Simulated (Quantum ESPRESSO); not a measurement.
A working Quantum ESPRESSO input for Ti3PdO (I4/mcm, 10 atoms in the cell) (DFT, PBEsol, plane waves, GBRV 1.5 ultrasoft (PBESOL) pseudopotentials):

```fortran
&CONTROL
    calculation = 'scf',
    prefix = 'run',
    outdir = './work',
    pseudo_dir = './',
    tprnfor = .true.,
    tstress = .true.,
/
&SYSTEM
    ibrav = 0,
    nat = 10,
    ntyp = 3,
    ecutwfc = 50,
    ecutrho = 400,
    occupations = 'smearing',
    smearing = 'mp',
    degauss = 0.0099958,
    nspin = 2,
    starting_magnetization(1) = 0.083,
/
&ELECTRONS
    conv_thr = 1.0d-10,
    mixing_beta = 0.2,
/
ATOMIC_SPECIES
Ti    47.8670  ti_pbesol_v1.4.uspp.F.UPF
Pd   106.4200  pd_pbesol_v1.4.uspp.F.UPF
O     15.9990  o_pbesol_v1.2.uspp.F.UPF
ATOMIC_POSITIONS {crystal}
Ti    0.201610000    0.701610000    0.903220000
Ti    0.798390000    0.298390000    0.096780000
Ti    0.701610000    0.798390000    0.500000000
Ti    0.298390000    0.201610000    0.500000000
Ti    0.250000000    0.250000000    0.000000000
Ti    0.750000000    0.750000000    0.000000000
Pd    0.750000000    0.250000000    0.500000000
Pd    0.250000000    0.750000000    0.500000000
O     0.500000000    0.500000000    0.000000000
O     0.000000000    0.000000000    0.000000000
K_POINTS {automatic}
5 5 5  0 0 0
CELL_PARAMETERS {bohr}
  -5.334636379     5.334636379     8.009749688
   5.334636379    -5.334636379     8.009749688
   5.334636379     5.334636379    -8.009749688
```

The run converged in 29 iterations: free energy E − TS -16018.5926 eV; Fermi level (on the code's own zero) 15.97 eV; pressure -2.61 GPa; largest force (vector length) 0.115 eV/Å; size of the cell's spin moment 0.00 μB. Each of these slips is then made, one at a time:

(1)
```diff
+    input_dft = 'XC-000I-000I-101L-130L-000I-000I',
```

(2)
```diff
-    starting_magnetization(1) = 0.083,
```

Task: Predict the outcome of each change.

Result: 
(1) A functional that needs a library missing from this build. The program stopped before any SCF iteration.
```
Error in routine matching_shortIDs (1):
libxc needed for this functional, but it is not linked
```

(2) A spin-polarised run without starting moments. The program stopped before any SCF iteration.
```
Error in routine iosys (1):
some starting_magnetization MUST be set
```

The starting cell comes from a database of computed structures (which also holds hypothetical and non-ambient phases and stackings), without a prior relaxation at this level. Its lattice was rescaled by a random factor within 2.5 % of one. The starting moments vanished: the run ended non-magnetic.

Left out of this page: 3 runs of the series outside the window shown, repeating another row's setting, or not comparable.
